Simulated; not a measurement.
Output of an unnamed-code run (abridged):

```
WARN dft: RAYON_NUM_THREADS=1 ignored (pool sized by the plan → 1); use --threads N
Pseudopotentials: kind: paw
Pseudopotential: Mg, paw, valence charge 10
Pseudopotential: Au, paw, valence charge 19
Crystal: 2 atoms, lattice volume = 33.965 Å³
Basis set: ecut = 420.4159175005146 eV, 691 PW (Γ), exchange–correlation on 48×48×48 points (8 copies of the dense FFT grid, shifted against one another)
Bands: 19, of which v1, the nominal top of the filled ones, is band 15 counted from 1 (14 counted from 0)
Symmetry: 48 space group operations
Space group: Pm-3m (ITA 221), of the structure as read, at distance tolerance 3.2e-5 Å
k-points: 20 of 343
PAW frozen core: Mg, regenerated for the run's functional, and the local potential with it
PAW frozen core: Au, regenerated for the run's functional, and the local potential with it
Initial density: superposition of atomic densities (chi_scale 0.1, normalization cell, long waves kept (reshape's long-wave potential 0.00 eV rms))
Initial wavefunctions: pseudopotential atomic-orbital guess
Eigensolver: davidson
Functional: x = pbesol(κ = 0.804, μ = 0.12345679012345678), c = pbesol(β = 0.046)
SCF iter   1: F=—  HF=-14925.425596 eV  |F-HF|=—  |Δ(HF+E_count)|=         —  Δρ=1.64e-1  dr2=1.34e1  ethr=3.10e-3  ⟨swp⟩=5.8  Hψ=1684  notcnv=0
all-band conjugate gradients solve this SCF's bands
preconditioner: auto → none
SCF iter   2: F=—  HF=-14922.461478 eV  |F-HF|=—  |Δ(HF+E_count)|=    2.96e0  Δρ=4.71e-2  dr2=1.17e0  ethr=3.10e-3  ⟨swp⟩=3.0  Hψ=959  notcnv=0  defer=9
SCF iter   3: F=—  HF=-14922.131101 eV  |F-HF|=—  |Δ(HF+E_count)|=   3.30e-1  Δρ=1.00e-2  dr2=5.20e-2  ethr=3.10e-3  ⟨swp⟩=2.3  Hψ=621  notcnv=0  defer=11
SCF iter   4: F=—  HF=-14922.114791 eV  |F-HF|=—  |Δ(HF+E_count)|=   1.63e-2  Δρ=8.93e-4  dr2=1.87e-4  ethr=1.79e-4  ⟨swp⟩=2.1  Hψ=627  notcnv=0  defer=11
SCF iter   5: F=—  HF=-14922.114794 eV  |F-HF|=—  |Δ(HF+E_count)|=   3.13e-6  Δρ=2.73e-4  dr2=1.13e-5  ethr=6.45e-7  ⟨swp⟩=2.0  Hψ=703  notcnv=0  defer=11
SCF iter   6: F=—  HF=-14922.114774 eV  |F-HF|=—  |Δ(HF+E_count)|=   2.08e-5  Δρ=4.65e-5  dr2=8.93e-7  ethr=3.88e-8  ⟨swp⟩=2.0  Hψ=498  notcnv=0  defer=11
SCF iter   7: F=-14922.114773 eV  HF=-14922.114773 eV  |F-HF|=3.11e-8  |Δ(HF+E_count)|=   2.43e-7  Δρ=8.76e-6  dr2=3.62e-8  ethr=3.45e-10  ⟨swp⟩=8.8  Hψ=1786  notcnv=0
SCF 1 converged in 7 iterations: F = -14922.114773 eV  dr2 = 3.62e-8
SCF converged after 7 iterations
Free energy (F): -14922.114773 eV
Harris-Foulkes:  -14922.114773 eV  (|F-HF|=3.11e-8)
Internal energy: -14922.110986 eV  (E = F + TS)
E sigma→0 (E₀):  -14922.112880 eV
Entropy (-TS):   -0.003788 eV (-1.894 meV/atom)
Fermi energy:    14.592392 eV
--- Per-component energies (eV) ---
  E_band       = -602.349884
  E_kinetic    = 649.403445
  E_local      = -3510.258930  (includes V_loc(G=0)·N_el)
  E_nonlocal   = 294.751563
  E_hartree    = 1350.006986
  E_xc         = -241.910660
  E_vxc        = -297.140176  (∫ρ·V_xc dr)
  E_paw        = -9879.071923  (= ΣΔE_a)
  E_vpaw       = -439.131276  (= ΣTr[D̂ρ^β])
  E_aug_tail   = 0.001449  (compensation charges beyond the density's cutoff)
  E_ewald      = -3585.401304
  E_core_change = 0.368389  (= ΣΔE_core)
  E_smearing   = -0.003788  (= −TS)
  E_closure    = 0.000000  (closes the sum)
  Σ components = -14922.114773   (vs F -14922.114773, Δ=0.00e0)
--- Forces (eV/Å), atoms counted from 1 ---
  atom   1  Mg     0.00000000    -0.00000000    -0.00000000
  atom   2  Au    -0.00000000     0.00000000     0.00000000
  max |Σ_I F_I| component: 1.58e-29 eV/Å
--- Stress (GPa, compression-positive) ---
        1.246213       0.000000       0.000000
       -0.000000       1.246213       0.000000
       -0.000000       0.000000       1.246213
  P = ⅓ Tr σ = 1.2462 GPa (12.462 kbar)
  The stress holds the Pulay correction. Without it, at fixed plane waves, as pw.x and ABINIT print it: P = 1.2153 GPa
--- Band table (eV; the first three rows and the last of 20) ---
  k-point 0: bands = ["-91.7932", "-60.7919", "-43.0706", "-43.0706", "-43.0706", "-27.7302", "-27.7302", "-27.7302", "5.2114", "8.5898", "8.5898", "10.4376", "10.4376", "10.4376", "19.9711", "19.9711", "19.9711", "23.5074", "23.5074"]
  k-point 1: bands = ["-91.7931", "-60.7917", "-43.0758", "-43.0702", "-43.0702", "-27.7333", "-27.7301", "-27.7301", "5.5406", "8.6433", "8.7486", "10.2860", "10.2860", "10.4548", "17.8171", "20.4161", "20.4161", "23.2070", "24.2978"]
  k-point 2: bands = ["-91.7928", "-60.7914", "-43.0875", "-43.0693", "-43.0693", "-27.7403", "-27.7298", "-27.7298", "6.4189", "8.7675", "9.1921", "9.9726", "9.9726", "10.4939", "14.8495", "21.5572", "21.5572", "22.5553", "24.9087"]
  k-point 19: bands = ["-91.7915", "-60.7895", "-43.0926", "-43.0926", "-43.0926", "-27.7428", "-27.7428", "-27.7427", "8.5060", "8.6017", "8.6017", "11.0206", "11.0206", "14.2693", "16.5874", "16.5874", "18.3362", "19.7184", "21.0327"]
```

The structure:

```xyz
2
Lattice="3.2385 0.0000 0.0000 0.0000 3.2385 0.0000 0.0000 0.0000 3.2385" Properties=species:S:1:pos:R:3 pbc="T T T"
Mg     1.6193     1.6193     1.6193
Au     0.0000     0.0000     0.0000
```

Q: Write an input that gives this output.

A: Other spellings and defaults could give the same log, and not every line can be read from it. The input that was run (DFT, PBEsol, plane waves, PAW files made with PBE):

Unnamed-code input:
```yaml
crystal:
  lattice:
    - [3.238513, 0.000000, 0.000000]
    - [0.000000, 3.238513, 0.000000]
    - [0.000000, 0.000000, 3.238513]
  atoms:
    - { symbol: Mg, position: [0.500000, 0.500000, 0.500000] }
    - { symbol: Au, position: [0.000000, 0.000000, 0.000000] }
basis:
  ecutwfc: 30.9 Ry
kpoints:
  mp_grid:
    grid: [7, 7, 7]
hamiltonian:
  xc: pbesol
  pseudopotentials:
    paw: { folder: ./paw }
    kind: paw
scf:
  occupations:
    method: gaussian
    width: 0.0073 Ry
output:
  forces: true
  eigenvalues: true
  stress: true
```

The starting cell comes from a database of computed structures (which also holds hypothetical and non-ambient phases and stackings), without a prior relaxation at this level. Its lattice was rescaled by a random factor within 2.5 % of one. Spin-orbit coupling is off. The unnamed code's pressure includes its estimate of the finite-basis (Pulay) stress.

The unnamed code is an electronic-structure program.
